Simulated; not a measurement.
Given:

```
CELL_PARAMETERS angstrom
      2.50580     0.00000     0.00000
     -1.25290     2.15186     0.00000
      0.00000     0.00000     6.61621
ATOMIC_POSITIONS crystal
  B  0.33463 0.66925 0.25000
  B  0.66537 0.33075 0.75000
  N  0.33142 0.66284 0.75000
  N  0.66858 0.33716 0.25000
```

No spin polarisation.

Method: PBE-D3(BJ) (PAW; 420 eV plane waves; spin-orbit coupling left out), earlier PAW set. Settings: 15×15×5 k-points, 0.05 eV Fermi–Dirac smearing.

Problem. Predict the stress, band gap and smallest direct gap.

Solution. 
- Stress (xx, yy, zz, yz, xz, xy; compression positive): (1.75, 7.53, -0.03, 0.00, 0.00, 0.00) GPa
- Band gap: 4.24 eV
- Smallest direct gap: 4.67 eV

The cells carry an imposed strain or load. No phonon test of stability was made. The cell was made from BN in the h-BN type structure (space group P6_3/mmc, No. 194; layered, stacked along the Cartesian z axis) by this change: uniaxial strain ε_yy = −0.84 %.
